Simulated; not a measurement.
**Several settings converged on TiSi2 (C2, 6 atoms in the cell)**

```
TiSi2
1.0
    0.00000     4.12987     4.27569
    2.39668     0.00000     4.27569
    2.39668     4.12987     0.00000
Ti Si
2 4
Direct
  0.50585   0.50585   0.49415
  0.75000   0.75000   0.75000
  0.83743   0.16257   0.83743
  0.16257   0.83743   0.16257
  0.41257   0.08743   0.41257
  0.08743   0.41257   0.08743
```

Base method: PBE (plane waves, PAW).

Base settings: basis.ecutwfc = 420 eV; kpoints.mp_grid.grid = 7 7 7; hamiltonian.xc = pbe; hamiltonian.pseudopotentials = {kind: paw} (the program's default PAW files); scf.occupations.method = gaussian; scf.occupations.width = 0.1 eV.

The count of work is k-points × plane waves × bands × iterations; it is no time. Core times come from one kind of shared machine, to one figure; runs under 30 s give none.

**The k-point mesh at a smearing width of 0.02 eV**

In this ladder: scf.occupations.width = 0.02 eV.

Only quantities that move along the ladder and can be compared are tabulated.

| kpoints.mp_grid.grid | free energy less the last step's (meV/atom) | pressure (GPa) | largest difference of a force vector from the last step's (eV/Å) | count of work / last | core time / last (rough) |
|---|---|---|---|---|---|
| 3 3 3 | 23.45 | 1.23 | 0.084 | 0.0089 | – |
| 4 4 4 | -9.55 | 0.67 | 0.061 | 0.021 | – |
| 5 5 5 | 4.35 | 0.83 | 0.069 | 0.030 | – |
| 6 6 6 | -4.09 | 0.79 | 0.045 | 0.052 | – |
| 7 7 7 | 1.82 | 0.80 | 0.026 | 0.077 | – |
| 10 10 10 | -0.39 | 0.84 | 0.015 | 0.22 | 0.2 |
| 14 14 14 | -0.15 | 0.82 | 0.013 | 0.57 | 0.6 |
| 17 17 17 | 0.00 | 0.83 | 0.000 | 1.0 | 1 |

Coarsest kpoints.mp_grid.grid that holds the forces within 0.02 eV/Å: not settled: the last two steps still differ by 0.013 eV/Å, over half the tolerance, so the ladder does not show it.

Coarsest kpoints.mp_grid.grid that holds the pressure within 0.2 GPa of the last step, with all finer ones: 4 4 4, at 0.021 of the last step's count of work; the step before is off by 0.40 GPa.

Coarsest kpoints.mp_grid.grid that holds the free energy within 0.5 meV/atom of the last step, with all finer ones: 10 10 10, at 0.22 of the last step's count of work and about 0.2 of the last step's time; the step before is off by 1.8 meV/atom.

**The width of Fermi-Dirac smearing**

In this ladder: kpoints.mp_grid.grid = 12 12 12; scf.occupations.method = fermi_dirac.

Narrow widths need finer meshes than wide ones, so the last steps can hold mesh noise.

Only energies are tabulated; pressure and forces are left out.

| scf.occupations.width | free energy less the last step's (meV/atom) | energy extrapolated to zero width less the last step's (meV/atom) | core time / last (rough) |
|---|---|---|---|
| 1 eV | -821.55 | 69.67 | 1 |
| 0.5 eV | -172.28 | 20.70 | 2 |
| 0.3 eV | -51.61 | 5.03 | 1 |
| 0.2 eV | -18.33 | 0.91 | 1 |
| 0.1 eV | 0.00 | 0.00 | 1 |

Widest scf.occupations.width that holds the free energy within 5 meV/atom: not settled: the last two steps still differ by 18 meV/atom, over half the tolerance, so the ladder does not show it.

Widest scf.occupations.width that holds the energy extrapolated to zero width within 2 meV/atom of the last step, with all finer ones: 0.2 eV; the step before is off by 5.0 meV/atom.

The extrapolation to zero width removes most of the smearing's effect on the energy.

**The mesh under tetrahedron occupations**

In this ladder: scf.occupations.method = tetrahedron; scf.occupations.width = default.

Only quantities that move along the ladder and can be compared are tabulated.

| kpoints.mp_grid.grid | free energy less the last step's (meV/atom) | largest difference of a force vector from the last step's (eV/Å) | count of work / last | core time / last (rough) |
|---|---|---|---|---|
| 4 4 4 | -6.04 | 0.103 | 0.019 | – |
| 5 5 5 | 3.96 | 0.014 | 0.030 | – |
| 6 6 6 | -2.15 | 0.036 | 0.052 | – |
| 7 7 7 | 1.19 | 0.006 | 0.077 | – |
| 9 9 9 | 0.18 | 0.009 | 0.16 | 0.2 |
| 13 13 13 | 0.03 | 0.002 | 0.46 | 0.5 |
| 17 17 17 | 0.00 | 0.000 | 1.0 | 1 |

Coarsest kpoints.mp_grid.grid that holds the forces within 0.01 eV/Å of the last step, with all finer ones: 7 7 7, at 0.077 of the last step's count of work; the step before is off by 0.036 eV/Å.

Coarsest kpoints.mp_grid.grid that holds the free energy within 1 meV/atom of the last step, with all finer ones: 9 9 9, at 0.16 of the last step's count of work and about 0.2 of the last step's time; the step before is off by 1.2 meV/atom.

On the base run: the starting cell comes from a database of computed structures (which also holds hypothetical and non-ambient phases and stackings), without a prior relaxation at this level. Its lattice was rescaled by up to half a per cent. One atom was moved a little off its site on purpose. Spin polarisation is off. The program's pressure includes its estimate of the finite-basis (Pulay) stress.

Left out of this page: 2 runs of the series outside the window shown, repeating another row's setting, or not comparable.

Keys are those of the program.
